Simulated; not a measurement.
Starting geometry of a relaxation of a model of amorphous Ga$_{24}$O$_{41}$P$_{2}$, as a machine-learned potential (CHGNet) left it. It is a model cell: composition and starting density were chosen by hand, and all elements were melted together.

```xyz
67
Lattice="9.4616 0.0000 0.0000 0.0000 9.4616 0.0000 0.0000 0.0000 9.4616" Properties=species:S:1:pos:R:3 pbc="T T T"
Ga     6.2678     8.3706     8.1391
Ga     7.8440     0.9099     6.3585
Ga     7.4606     1.9175     9.0684
Ga     3.7918     7.1824     0.6695
Ga     0.6778     6.6758     2.8849
Ga     7.8861     8.2407     1.2145
Ga     6.3563     8.4604     4.3513
Ga     5.3241     3.4833     1.2844
Ga     8.3089     5.0015     0.8666
Ga     2.1017     5.0755     5.1440
Ga     3.1641     7.0472     7.1189
Ga     0.2698     3.8915     7.7202
Ga     2.7912     8.4608     4.1507
Ga     9.2680     7.8691     5.4220
Ga     4.5867     0.1687     1.8732
Ga     1.4343     0.0990     0.9480
Ga     1.6410     0.3013     6.9821
Ga     1.0222     3.1873     2.5896
Ga     8.2710     1.2095     2.9005
Ga     5.8505     5.9521     2.6791
Ga     8.4614     4.4934     4.7872
Ga     5.5032     5.6899     5.9585
Ga     0.3837     7.2428     8.5887
Ga     5.9441     2.8516     4.3148
O      2.9773     8.6256     6.1307
O      0.6155     1.3560     2.1324
O      8.7962     6.2589     4.2881
O      6.7201     4.2441     5.6071
O      2.7056     1.3345     0.0430
O      8.8016     3.0269     3.5762
O      7.0516     1.3895     4.6416
O      4.3913     2.5557     5.2357
O      7.3727     8.4139     5.9098
O      5.2057     1.8279     2.2037
O      8.5720     2.4109     7.6405
O      4.6882     8.8059     3.6101
O      5.9428     4.1076     2.9701
O      7.6561     8.8348     3.0429
O      5.8045     6.6143     4.3848
O      7.3476     6.3903     1.6712
O      0.5079     4.3524     5.9380
O      0.8554     7.0212     6.7600
O      1.8811     3.5679     8.5540
O      5.2251     8.4589     0.4100
O      6.5425     0.7823     7.7744
O      7.0632     3.5949     0.4179
O      0.9667     9.1471     8.6078
O      2.7147     0.9796     4.0199
O      2.3816     6.3082     3.8009
O      0.3612     4.9430     1.9962
O      3.5961     5.4057     6.2213
O      4.5313     5.6794     1.4282
O      5.2126     7.0361     7.3125
O      4.2836     3.2713     9.2103
O      2.9356     8.6321     1.7215
O      2.3170     1.9495     6.3745
O      0.3360     7.7618     1.2382
O      2.2472     3.3725     4.2184
O      7.8861     7.8238     8.8246
O      7.7227     0.7942     1.0193
O      0.0855     0.2922     5.9732
O      9.1155     5.3618     8.6975
O      0.9117     8.3338     3.9012
O      2.5428     6.8203     8.8369
O      2.5697     3.3639     1.5372
P      2.8128     2.8727     0.0887
P      2.9355     2.1294     4.9705
```

The numbers are results of PBE, scalar-relativistic without spin-orbit coupling (plane waves to 420 eV, PAW), not measurements. Sampling: the zone centre alone; Fermi-Dirac width 0.02 eV; no spin polarisation. The cell may change its shape at fixed volume.

Cut-offs for bonds: Ga-Ga 2.68 Å, Ga-O 2.42 Å, Ga-P 2.52 Å, O-O 1.58 Å, O-P 2.08 Å, P-P 2.50 Å. Two cations that share two anions don't count as bonded, nor two that share one unless they lie closer than Ga-Ga 2.61 Å, Ga-P 2.45 Å, P-P 2.29 Å.

Problem. What does the relaxation do?

Solution. The energy falls by 9 meV/atom in 17 steps, and the largest force component goes from 0.38 to 0.016 eV/Å. Self-consistency was reached. Stress components of up to 1.9 GPa stay. Mean coordination at one set of cut-offs (metal atoms count anions alone where O, N, F or Cl are present): Ga 4.50 to 4.67, O 2.83 to 2.93, P 4.00 to 4.00.

Problem. How do the atoms move (Å, apart from the cell's own change and a common shift)?

Solution. 
| atom | dx | dy | dz |
|---|---|---|---|
| Ga24 | -0.32 | -0.33 | -0.43 |
| O42 | -0.30 | 0.48 | -0.07 |
| Ga17 | -0.24 | -0.37 | -0.25 |
| O29 | 0.28 | -0.07 | 0.38 |
| O43 | -0.05 | -0.42 | 0.05 |
| O61 | -0.21 | 0.17 | -0.28 |
| Ga14 | -0.26 | 0.13 | -0.26 |
| O28 | 0.21 | 0.08 | 0.28 |
| O38 | 0.20 | -0.08 | 0.25 |
| O56 | -0.07 | -0.31 | -0.09 |
| Ga11 | 0.31 | -0.03 | -0.03 |
| Ga15 | -0.18 | 0.10 | -0.21 |
| O33 | -0.22 | 0.14 | 0.14 |
| O25 | 0.01 | -0.21 | -0.18 |
| Ga8 | -0.04 | 0.26 | -0.06 |
| O36 | 0.08 | -0.03 | -0.25 |
| Ga13 | 0.02 | -0.16 | -0.19 |
| Ga23 | -0.20 | 0.14 | -0.03 |
| O60 | -0.06 | 0.03 | 0.23 |
| Ga19 | 0.15 | -0.02 | 0.19 |
| O41 | 0.15 | 0.16 | 0.09 |
| Ga7 | -0.09 | 0.21 | 0.04 |
| O48 | 0.07 | -0.11 | -0.19 |
| O30 | 0.10 | -0.03 | 0.19 |
| O55 | -0.04 | -0.19 | 0.04 |
| Ga22 | 0.17 | -0.07 | 0.07 |
| Ga2 | -0.08 | 0.16 | 0.03 |
| O45 | 0.01 | 0.14 | 0.12 |
| Ga10 | 0.17 | -0.08 | -0.03 |
| O31 | -0.17 | -0.02 | -0.06 |
| P67 | -0.04 | -0.17 | -0.06 |
| O44 | -0.10 | 0.08 | -0.13 |
| O53 | 0.11 | -0.09 | 0.10 |
| O34 | -0.09 | 0.12 | -0.08 |
| O51 | 0.14 | -0.05 | -0.08 |
| Ga21 | 0.04 | 0.01 | 0.16 |
| O59 | -0.02 | 0.14 | 0.08 |
| O39 | 0.02 | 0.12 | 0.11 |
| O49 | -0.01 | -0.11 | -0.12 |
| O65 | -0.02 | 0.16 | 0.03 |
| O64 | 0.12 | -0.01 | -0.10 |
| O32 | -0.08 | -0.12 | -0.05 |
| Ga20 | 0.02 | 0.08 | 0.13 |
| Ga6 | 0.04 | 0.06 | 0.13 |
| O52 | 0.14 | 0.02 | 0.02 |
| O35 | 0.06 | 0.03 | 0.11 |
| Ga3 | 0.04 | 0.01 | 0.13 |
| Ga12 | 0.11 | -0.01 | 0.06 |
| O54 | -0.05 | 0.11 | -0.02 |
| P66 | 0.06 | -0.03 | 0.10 |
| O62 | 0.09 | 0.06 | 0.04 |
| O58 | -0.01 | -0.11 | 0.01 |
| Ga1 | 0.06 | 0.06 | -0.06 |
| O50 | -0.08 | -0.06 | 0.01 |
| Ga4 | 0.05 | -0.06 | -0.07 |
| O63 | 0.04 | -0.04 | -0.09 |
| Ga16 | 0.02 | -0.09 | 0.04 |
| O47 | 0.06 | 0.07 | 0.01 |
| O37 | 0.03 | 0.05 | 0.07 |
| O46 | -0.02 | 0.07 | 0.04 |
| O40 | -0.03 | 0.07 | 0.03 |
| Ga5 | 0.00 | -0.07 | 0.00 |
| Ga9 | -0.03 | 0.05 | 0.02 |
| O57 | -0.05 | -0.02 | -0.02 |
| O26 | -0.01 | 0.00 | -0.05 |
| Ga18 | 0.00 | -0.01 | 0.04 |
| O27 | -0.03 | -0.01 | -0.02 |
